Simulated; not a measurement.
CsCl-type AuZn (cubic form, which distorts at low temperature), treated with LDA (PAW).

Settings: plane-wave cutoff 520 eV, 20×20×20 k mesh, Fermi–Dirac smearing of the program's default width, scalar-relativistic PAW data made under PBE.

Computed at the level's own relaxed cell.

Elastic tensor (GPa, Voigt notation, ions relaxed):

```
  163.2   156.2   156.2     0.0     0.0     0.0
  156.2   163.2   156.2     0.0     0.0     0.0
  156.2   156.2   163.2     0.0     0.0     0.0
    0.0     0.0     0.0    58.7     0.0     0.0
    0.0     0.0     0.0     0.0    58.7     0.0
    0.0     0.0     0.0     0.0     0.0    58.7
```

Worked from these constants: the tetragonal shear constant is C′ = (C11 − C12)/2 = 3.5 GPa against C44 = 58.7 GPa, so the tetragonal shear is the softer. The Zener ratio C44/C′ is 16.77 (1 for an isotropic solid), and the Cauchy pressure C12 − C44 is 97.5 GPa. With C11 + 2C12 = 475.6 GPa all three Born conditions hold; they don't test modes at the zone boundary.

Note: symmetry holds this phase in the static calculation, where it need not be a minimum.

Spin–orbit coupling is not included; it can shift volumes and moduli of such heavy elements.

The computed numbers hold no vibrational or temperature effects.
